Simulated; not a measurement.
System: antifluorite K₂S. Method: r²SCAN+rVV10 (plane waves, PAW).

Numerical settings: plane-wave cutoff 560 eV, 8×8×8 k mesh, Fermi–Dirac smearing 0.01 eV, scalar-relativistic PAW data made under PBE.

Equation-of-state points:

```
V (Å³/atom)  E − E_lowest (meV/atom)
-----------  -----------------------
31.207                          8.87
31.871                          3.80
32.535                          0.91
33.199                          0.00
33.863                          0.85
34.527                          3.28
35.191                          7.14
```

Q: What bulk modulus B0 and pressure derivative B′ does a third-order Birch–Murnaghan fit give?

A: V0 = 33.199 Å³/atom, B0 = 21.3 GPa, B′ = 4.4 (fit to the energies at full precision).

Measured, for comparison: equilibrium volume per atom 33.65 Å³/atom (temperature not stated, not corrected to a static lattice; as tabulated in Syrotyuk et al. (2015), arXiv:1510.06546). Computed (rounded) less measured: equilibrium volume per atom -1.3 %. A static lattice is as a rule a little smaller and stiffer than an uncorrected measurement, which narrows the difference in the equilibrium volume per atom and would widen misses of the other sign.

Computed values are for the static lattice.
